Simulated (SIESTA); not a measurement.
Worked example: self-consistent single point of CaC₂ (I4/mmm, 3 atoms in the cell) in SIESTA.

Level of theory: LDA PW92, numerical atomic orbitals TZP, PseudoDojo LDA standard norm-conserving potentials (rewritten from UPF to PSML) in SIESTA 5.4.2.

The change in words: lattice scaled by 0.98. Reference geometry:
```
CaC2
1.0
   -1.93430     1.93430     3.20211
    1.93430    -1.93430     3.20211
    1.93430     1.93430    -3.20211
Ca C
1 2
Direct
  0.00000   0.00000   0.00000
  0.59789   0.59789   0.00000
  0.40211   0.40211   0.00000
```

Reference input (self-consistent single point, DFT, LDA PW92, numerical atomic orbitals TZP, PseudoDojo LDA standard norm-conserving potentials (rewritten from UPF to PSML)): XC.functional = LDA; XC.authors = PW92; potentials = PseudoDojo LDA standard; PAO.BasisSize = TZP; PAO.EnergyShift = 0.005 Ry; MeshCutoff = 300 Ry; kgrid.MonkhorstPack = 12 12 12; OccupationFunction = FD; ElectronicTemperature = 10 K; MaxSCFIterations = 150; SCF.Mixer.Method = Pulay; SCF.Mixer.Weight = 0.1. This run's input differs from it in these lines:

```diff
@@ -12,5 +12,5 @@
 %block LatticeVectors
-    -3.655297243    3.655297243    6.051110921
-     3.655297243   -3.655297243    6.051110921
-     3.655297243    3.655297243   -6.051110921
+    -3.582191298    3.582191298    5.930089080
+     3.582191298   -3.582191298    5.930089080
+     3.582191298    3.582191298   -5.930089080
 %endblock LatticeVectors
@@ -19,4 +19,4 @@
      0.000000000    0.000000000    0.000000000  1
-     0.000000000   -0.000000000    3.829019096  2
-     0.000000000   -0.000000000    2.575200904  2
+     0.000000000   -0.000000000    3.752438953  2
+    -0.000000000    0.000000000    2.523697047  2
 %endblock AtomicCoordinatesAndAtomicSpecies
```

The program printed (abridged):

```
        iscf     Eharris(eV)        E_KS(eV)     FreeEng(eV)     dDmax    Ef(eV) dHmax(eV)
   scf:    1    -1366.631031    -1376.102706    -1376.102706  1.122705 -9.723481  6.977527
   scf:    2    -1377.532307    -1376.836638    -1376.836638  0.049822 -7.844919  5.643927
   scf:    3    -1378.835648    -1378.241842    -1378.241842  0.354582 -7.126961  0.339727
   scf:    4    -1378.232519    -1378.242396    -1378.242396  0.062583 -7.024366  0.418193
   scf:    5    -1378.253623    -1378.248467    -1378.248467  0.018094 -7.251005  0.184037
   scf:    6    -1378.250935    -1378.250125    -1378.250125  0.014094 -7.271493  0.005607
   scf:    7    -1378.250130    -1378.250128    -1378.250128  0.001692 -7.268876  0.004130
   scf:    8    -1378.250129    -1378.250129    -1378.250129  0.000348 -7.269049  0.000910
mix: Pulay -- inversion failed, > SVD [rank/size] 5 / 7
   scf:    9    -1378.250129    -1378.250129    -1378.250129  0.000101 -7.269168  0.001632
   scf:   10    -1378.250129    -1378.250129    -1378.250129  0.000125 -7.269293  0.000070
mix: Pulay -- inversion failed, > SVD [rank/size] 5 / 7
   scf:   11    -1378.250129    -1378.250129    -1378.250129  0.000004 -7.269288  0.000003
SCF Convergence by DM+H criterion
max |DM_out - DM_in|         :     0.0000035383
max |H_out - H_in|      (eV) :     0.0000034671
SCF cycle converged after 11 iterations

Using DM_out to compute the final energy and forces

siesta: E_KS(eV) =            -1378.2501

siesta: E_KS - E_eggbox =     -1378.2501

siesta: Atomic forces (eV/Ang):
     1   -0.000000   -0.000000    0.000000
     2   -0.000441   -0.000441    4.307336
     3    0.000441    0.000441   -4.307336
   Tot   -0.000000   -0.000000   -0.000000
   Max    4.307336
   Res    2.030498    sqrt( Sum f_i^2 / 3N )
   Max    4.307336    constrained

Stress tensor Voigt[x,y,z,yz,xz,xy] (kbar):      -41.00      -41.00     -275.28       -0.04       -0.04       -0.03
(Free)E + p*V (eV/cell)    -1374.8974
Target enthalpy (eV/cell)    -1378.2501

   [... lines left out ...]
siesta: FreeEng =     -1378.250129
   [... lines left out ...]
siesta:    -0.025591   -0.000019   -0.000027
siesta:    -0.000019   -0.025591   -0.000027
siesta:    -0.000027   -0.000027   -0.171815

siesta: Cell volume =         45.104737 Ang**3

siesta: Pressure (static):
siesta:                Solid            Molecule  Units
siesta:           0.00080958          0.00038358  Ry/Bohr**3
siesta:           0.07433230          0.03521886  eV/Ang**3
siesta:         119.09347122         56.42683411  kBar
```

The run converged in 11 iterations. Against the reference run the free energy goes up by 48.2 meV/atom, the pressure goes from 4.82 to 11.91 GPa, the largest force goes from 2.188 to 4.307 eV/Å and the gap on the mesh goes from 1.762 to 1.639 eV.

The starting cell comes from a database of computed structures (which also holds hypothetical and non-ambient phases and stackings), without a prior relaxation at this level. For this run, on top of that: lattice scaled by 0.98. Values carry the incompleteness of an atom-centred basis. The basis of the alkali or alkaline-earth atoms may lack their empty d shell, which can raise the gap. With a pressure of about 12 GPa the cell is away from its equilibrium volume at this level. Forces in this geometry exceed 1 eV/Å.

Cost on one core of a shared machine: roughly 80 s.
